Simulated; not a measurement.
The reference is Ba₂ZnN₂ (space group I4/mmm, No. 139; a = 4.124 Å, c = 12.794 Å).

It is then changed as follows: Mg takes the place of Ba on all its sites; the structure is relaxed again.

Levels (PAW): PBEsol (420 eV, no spin-orbit coupling); PBEsol+SOC (420 eV, spin-orbit coupling included).

The geometry is relaxed with PBEsol.

| Property | Value |
|---|---|
| PBEsol lowest conduction level above the VBM at special points | S₀ 0.42 eV; S 0.42 eV; N 0.74 eV; Γ 0.76 eV |
| PBEsol pressure | 0.00 GPa |
| PBEsol gap character | indirect, M → M–S (92 % along) |

How does going to PBEsol+SOC change the lowest conduction level above the VBM at special points, pressure and gap character?

The lowest conduction level above the VBM at special points becomes S₀ 0.41 eV; S 0.41 eV; N 0.73 eV; Γ 0.76 eV (PBEsol: S₀ 0.42 eV; S 0.42 eV; N 0.74 eV; Γ 0.76 eV); the pressure hardly moves (-0.01 GPa; PBEsol: 0.00 GPa); the gap character stays indirect, M → M–S (92 % along).

Single points use the geometry relaxed with PBEsol. Differences between runs with and without spin-orbit coupling are approximate. Whether these cells are dynamically stable was not tested. As relaxed here, Mg2ZnN2 is a hypothetical phase, not in the database extracts checked. Mg2ZnN2 kept the parent's space group I4/mmm on relaxing, but its cell shrank markedly, mostly in the plane (a = 3.128 Å, c = 12.118 Å).
